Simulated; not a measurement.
**CsSnBr3: pressure series**

Start from CsSnBr3 in the cubic perovskite structure (space group Pm-3m, No. 221; a = 5.829 Å).

Cell and atoms are relaxed at each pressure.

Calculations: r2SCAN, scalar-relativistic without spin-orbit coupling.

Computed cases, in order: pressure −2 GPa; pressure −1 GPa; 0 GPa (base); pressure 0.9 GPa; pressure 2.1 GPa; pressure 4.5 GPa; pressure 9 GPa; pressure 15 GPa; pressure 22.5 GPa; pressure 30 GPa.

Q: Between which two neighbouring cases does the band gap open or close?

A: Between pressure 2.1 GPa (0.15 eV) and pressure 4.5 GPa (zero). The whole series: pressure −2 GPa: 1.24 eV; pressure −1 GPa: 0.92 eV; 0 GPa (base): 0.64 eV; pressure 0.9 GPa: 0.42 eV; pressure 2.1 GPa: 0.15 eV; pressure 4.5 GPa: zero; pressure 9 GPa: zero; pressure 15 GPa: zero; pressure 22.5 GPa: zero; pressure 30 GPa: zero.

The mesh was chosen for an insulator and is coarse for the gapless case. Load acts through the strain it causes; cell and atoms are relaxed under it. Whether these cells are dynamically stable was not tested. Competing high-pressure phases were not computed. All final runs are without spin polarisation. Many cubic perovskites are stable only at high temperature; tilts and polar distortions were not tested. The zero or small gap of CsSnBr3 under pressure 2.1 GPa, CsSnBr3 under pressure 4.5 GPa, CsSnBr3 under pressure 9 GPa and CsSnBr3 under pressure 15 GPa can change with the level of theory.
